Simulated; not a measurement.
**KTaO3, alloy series**

Base system: KTaO$_{3}$ in the cubic perovskite structure (space group Pm-3m, No. 221).

```
CELL_PARAMETERS angstrom
      3.99013     0.00000     0.00000
      0.00000     3.99013     0.00000
      0.00000     0.00000     3.99013
ATOMIC_POSITIONS crystal
  K  0.00000 0.00000 0.00000
  Ta 0.50000 0.50000 0.50000
  O  0.00000 0.50000 0.50000
  O  0.50000 0.50000 0.00000
  O  0.50000 0.00000 0.50000
```

The other end (x = 1) is KLuO3 in the cubic perovskite structure (space group Pm-3m, No. 221; ferromagnetic; a model cell, its experimental status unchecked): 15.90 Å³/atom, gap zero; this end may not be an ambient phase.

Lu replaces a fraction x of Ta; each row is one arrangement (x, atoms in the cell, starting space group or random), fully relaxed.

The values are results of r2SCAN (PAW, spin-orbit coupling left out), not measurements.

Notes on the quantities. mixing energy: to 0.01 eV only: unlike meshes or grids; against an end that may be hypothetical.

```tsv
case	mixing energy	largest site moment	density
base	–	0.00 μB	7.01 g/cm³
x(Lu) = 0.5, 10 atoms, Fm-3m	-0.04 eV/atom	0.32 μB	6.07 g/cm³
x(Lu) = 0.5, 10 atoms, P4/mmm (arrangement A)	+0.02 eV/atom	0.52 μB	6.21 g/cm³
x(Lu) = 0.5, 10 atoms, P4/mmm (arrangement B)	-0.01 eV/atom	0.43 μB	6.14 g/cm³
```

Other magnetic orders, which the real material may have, were not ruled out. These are small ordered cells, not random alloys; other orderings at the same x differ. With Ta present, leaving out spin-orbit coupling can change the band edges. Stability against distortions was not tested. No Hubbard U is applied, and correlation can decide whether such a compound is a metal.
